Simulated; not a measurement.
Terminations of the (111)B surface of zinc-blende ZnS (S plane on top), measured from the surface '2x2 with 2 H on 4 top atoms'. Atoms come from or go to: Al: fcc Al, F: ½ F2(g), H: ½ H2(g), In: tetragonal indium, O: ½ O2(g), S: ⅛ S8(g), Si: silicon, Zn: hcp Zn. ΔE is the energy of forming the row's surface from that one (negative: more stable at these reservoirs); the vacuum level's shift is aligned on the shared bottom. No zero-point or thermal terms. These are constructed structures in small cells; real faces may alloy, dewet or reconstruct in larger ones, and not all known structures of the face are among them. Slabs of about 13 Å with all that they carry, Fermi-Dirac smearing of 0.025 eV. Bottom of the slabs: H caps. Relaxed from the named starts with such symmetry as they have, on meshes of like density; energies extrapolated to zero smearing; no spin-orbit coupling, no U. Spin-polarised runs, if any, are marked in brackets, and their order is one that fits the cell; the others ran without spin. Where a second, spin-polarised start was run, the lower counts. A dash marks a value that is undefined for that row (no clear gap, or no work function of a gapped slab) or was not read reliably on its mesh.

Computed with PBE (plane waves to 420 eV, PAW).

```tsv
surface	atoms added per 1x1	ΔE per 1x1 (eV)	slab gap (eV)	shift of the vacuum level (eV)	work function (eV)
SH on every top atom (2 S–S bonds broke; like top atoms buckled by 0.5 Å)	+0.5 H, +1 S	0.82	–	1.47	–
2x2 Si adatom at T4	-0.5 H, +0.25 Si	0.32	2.04	0.46	–
2x2 O adatom at H3 (2 O–S bonds formed; 2 S–Zn bonds broke)	-0.5 H, +0.25 O	0.57	1.25	1.66	–
2x2 In adatom at T4 [spin, 1.0 μB a cell]	-0.5 H, +0.25 In	0.20	0.23	-0.17	–
F on every top atom	+1 F, -0.5 H	-0.54	–	2.36	–
2x2 with 2 F on 4 top atoms	+0.5 F, -0.5 H	(withheld)	1.84	1.41	–
2x2 S vacancy	-0.5 H, -0.25 S	0.47	(withheld)	1.25	–
2x2 Al adatom at T4 [spin, 1.0 μB a cell]	+0.25 Al, -0.5 H	0.19	0.68	0.33	–
Zn trimer, 2x2 (2 S–Zn bonds formed; like top atoms buckled by 0.9 Å)	-0.5 H, +0.75 Zn	0.36	1.15	-0.17	–
relaxed from the ideal S-terminated 1x1	-0.5 H	0.68	–	1.89	6.95
H on every top atom (like top atoms buckled by 0.5 Å)	+0.5 H	1.04	–	-0.39	–
2x2 with 2 H on 4 top atoms	none	0.00	2.39	0.00	–
```

### Question
Some entries are withheld; supply them.

### Answer

- 2x2 with 2 F on 4 top atoms, ΔE per 1x1 (eV): -0.51
- 2x2 S vacancy, slab gap (eV): 2.13
